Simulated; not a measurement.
Start from CdTe in the zinc blende structure (space group F-43m, No. 216; a = 6.4892 Å).

One thing is altered: a hydrostatic pressure of 3 GPa.

Levels (PAW): PBEsol (420 eV, no SOC); HSE06+SOC (420 eV, with spin-orbit coupling).

The geometry is relaxed with PBEsol.

```
Item                                        Value
----------------------------  -------------------
PBEsol valence-band top at Γ  0.00, 0.00, 0.00 eV
PBEsol band gap                           0.83 eV
```

Problem. How does going to HSE06+SOC change the valence-band top at Γ and band gap?

Solution. The valence-band top at Γ (three highest Kramers pairs, from the VBM) goes from 0.00, 0.00, 0.00 eV to 0.00, 0.00, -0.96 eV; the band gap rises by 0.70 eV, from 0.83 eV to 1.53 eV. The threefold valence maximum splits by Δso ≈ 0.96 eV.

Single points use the geometry relaxed with PBEsol. The spin-orbit shifts are approximate. With Te present, leaving out spin-orbit coupling can change the band edges. Load acts through the strain it causes; cell and atoms are relaxed under it. No phonon test of stability was made. Tetrahedral semiconductors of this kind turn to denser phases somewhere between about 1 and 50 GPa; those were not computed, so compressed cells here can lie past the real transition.
